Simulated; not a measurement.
A structure of InS on GaSe (the planes next to the gap being Se below and S above; InS a predicted or substrate-bound sheet, here free; layers strained to one cell) off equilibrium:

```
CELL_PARAMETERS angstrom
      3.77091     0.00000     0.00000
     -1.88546     3.26571     0.00000
      0.00000     0.00000    31.10000
ATOMIC_POSITIONS crystal
  Se 0.66667 0.33333 0.28939
  Ga 0.33333 0.66667 0.32701
  Ga 0.33333 0.66667 0.40611
  Se 0.66667 0.33333 0.44373
  S  0.33333 0.66667 0.54341
  In 0.66667 0.33333 0.58167
  In 0.66667 0.33333 0.67235
  S  0.33333 0.66667 0.71061
```

Computed with PBE (plane waves to 420 eV, PAW). Spin–orbit coupling is left out. Its k-point mesh 9×9×1, Fermi–Dirac width 0.01 eV. A dipole correction is on.

Problem. What forces act on the atoms (eV/Å, in the order given)?

Solution. 
```
atom     Fx     Fy      Fz
----  -----  -----  ------
Se1   0.000  0.000  -0.171
Ga2   0.000  0.000   0.117
Ga3   0.000  0.000  -0.141
Se4   0.000  0.000   0.038
S5    0.000  0.000  -0.463
In6   0.000  0.000   0.598
In7   0.000  0.000  -0.557
S8    0.000  0.000   0.580
```
